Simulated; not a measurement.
Related cells compared by their work function (top / bottom face where they differ).

Cell A: a slab of Pt (fcc, Fm-3m) cut along (111), 30 atoms, hexagonal cell of 5.62 Å (27.3 Å²), symmetry P-3m1 within 0.02 Å, 17.1 Å thick under 15 Å of vacuum, in-plane vectors held at the crystal's; planes from bottom to top: F | Pt4 × 7 | F; added, foreign or displaced atoms, above the top plane and below the bottom plane: two times F bound to 3 Pt at 2.35 Å; spin state with PBE: run without spin, k-point mesh 10×10×1.
```xyz
30
Lattice="5.6173 0.0000 0.0000 2.8086 4.8647 0.0000 0.0000 0.0000 31.7205" Properties=species:S:1:pos:R:3 pbc="T T T"
Pt     0.0227     0.0131     8.9904
Pt     1.4043     0.8108    11.1953
Pt     5.6266     1.6162    13.5665
Pt     0.0000     0.0000    15.8602
Pt     1.4043     0.8108    18.1404
Pt     5.6206     1.6196    20.4014
Pt    -0.0227    -0.0131    22.7301
Pt     1.4043     2.4061     8.9904
Pt     2.8053     3.2451    11.3191
Pt     7.0216     4.0539    13.5800
Pt     1.4043     2.4323    15.8602
Pt     2.7993     3.2485    18.1539
Pt     7.0216     4.0539    20.5251
Pt     1.4043     2.4586    22.7301
Pt     2.7859     0.0131     8.9904
Pt     4.2129     0.8069    11.3191
Pt     2.7993     1.6162    13.5665
Pt     2.8086     0.0000    15.8602
Pt     4.2129     0.8000    18.1539
Pt     2.8053     1.6196    20.4014
Pt     2.8314    -0.0131    22.7301
Pt     4.2129     2.4323     9.0435
Pt     5.6206     3.2451    11.3191
Pt     4.2129     4.0647    13.5665
Pt     4.2129     2.4323    15.8602
Pt     5.6266     3.2485    18.1539
Pt     4.2129     4.0578    20.4014
Pt     4.2129     2.4323    22.6770
F      1.4043     0.8108    24.4077
F      7.0216     4.0539     7.3128
```

Cell B: a slab of Pt (fcc, Fm-3m) cut along (111), 9 atoms, hexagonal cell of 2.81 Å (6.8 Å²), symmetry P-3m1 within 0.02 Å, 16.8 Å thick under 15 Å of vacuum, in-plane vectors held at the crystal's; planes from bottom to top: F | Pt × 7 | F; added, foreign or displaced atoms, above the top plane and below the bottom plane: two times F bound to 3 Pt at 2.31 Å; spin state with PBE: run without spin, k-point mesh 19×19×1.
```
CELL_PARAMETERS angstrom
      2.80863     0.00000     0.00000
      1.40432     2.43235     0.00000
      0.00000     0.00000    31.72047
ATOMIC_POSITIONS crystal
  Pt 0.00000 0.00000 0.28723
  Pt 0.33333 0.33333 0.35602
  Pt 0.66667 0.66667 0.42748
  Pt 0.00000 0.00000 0.50000
  Pt 0.33333 0.33333 0.57252
  Pt 0.66667 0.66667 0.64398
  Pt 0.00000 0.00000 0.71277
  F  0.33333 0.33333 0.76473
  F  0.66667 0.66667 0.23527
```

Computed with an electronic-structure code (plane waves, PAW), the program's default PAW set, cutoff 420 eV, 500 eV for r2SCAN. The structures are at rest with PBE, within the held lattices; other levels are single points on them. Neutral cells; Fermi-Dirac smearing of at most 0.10 eV in the solids, energies taken to zero width. The lattices are those relaxed with PBE, so at other levels the solids can be strained, which adds to the spread. Larger cells are relaxed from a start prepared with the learned potential CHGNet till forces fall under 0.03 eV/Å, which some starts already meet. The structures are the rest points that the relaxations reached, not proven lowest. The runs are scalar-relativistic, without spin-orbit coupling. Values are for these cell sizes. A dispersion term ran beside these levels; it doesn't touch the electrons. Vacuum level less Fermi level; the slabs are metallic.

Q: Predict the work function (top / bottom face where they differ) (eV) of each cell with r2SCAN.

A: 
| system | r2SCAN |
|---|---|
| A | 6.59 |
| B | 8.94 |

With r2SCAN the top face's value of B exceeds that of A by 2.35 eV.

Q: Does the picture change with the functional?

A: 
| cell | PBE |
|---|---|
| A | 6.44 |
| B | 8.53 |

With PBE the top face's value of B exceeds that of A by 2.09 eV.

The program is an electronic-structure code.
